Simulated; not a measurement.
**A computed series for GaSe: thickness series**

Start from GaSe in the beta-GaS type structure (space group P6_3/mmc, No. 194; a = 3.769 Å, c = 15.960 Å; layered, stacked along the Cartesian z axis).

Free-standing slabs (4 atom(s) a layer) normal to the stacking axis with 15 Å of vacuum; in-plane cell relaxed.

Level of theory: DFT with PBE-D3(BJ), PAW potentials and a 420 eV plane-wave cutoff, no spin-orbit coupling.

Notes on the quantities. excess energy per area of both faces: slab less bulk energy over the cell's area: twice a surface energy; electron mass: in plane.

```json
[
 {"case": "base", "excess energy per area of both faces": "–", "gap character": "–", "smallest direct gap": "0.87 eV", "thickness between the outermost nuclei": "–", "electron mass": "–"},
 {"case": "1 layer", "excess energy per area of both faces": "0.30 J/m²", "gap character": "indirect, K–Γ (79 % along) → Γ", "smallest direct gap": "2.17 eV", "thickness between the outermost nuclei": "4.81 Å", "electron mass": "0.15 mₑ (at Γ)"},
 {"case": "2 layers", "excess energy per area of both faces": "0.31 J/m²", "gap character": "indirect, k = (0, 0.100, 0) in the run's primitive reciprocal basis → Γ", "smallest direct gap": "1.58 eV", "thickness between the outermost nuclei": "12.81 Å", "electron mass": "0.14 mₑ (at Γ)"},
 {"case": "3 layers", "excess energy per area of both faces": "0.31 J/m²", "gap character": "indirect, Γ–M (12 % along) → Γ", "smallest direct gap": "1.32 eV", "thickness between the outermost nuclei": "20.78 Å", "electron mass": "0.13 mₑ (at Γ)"}
]
```

Slab and bulk use different k-meshes, which limits the precision of the excess energy. Effective masses come from finite differences of ±0.01 Å⁻¹. Stability against distortions was not tested. k-point labels follow each cell's own Brillouin zone.
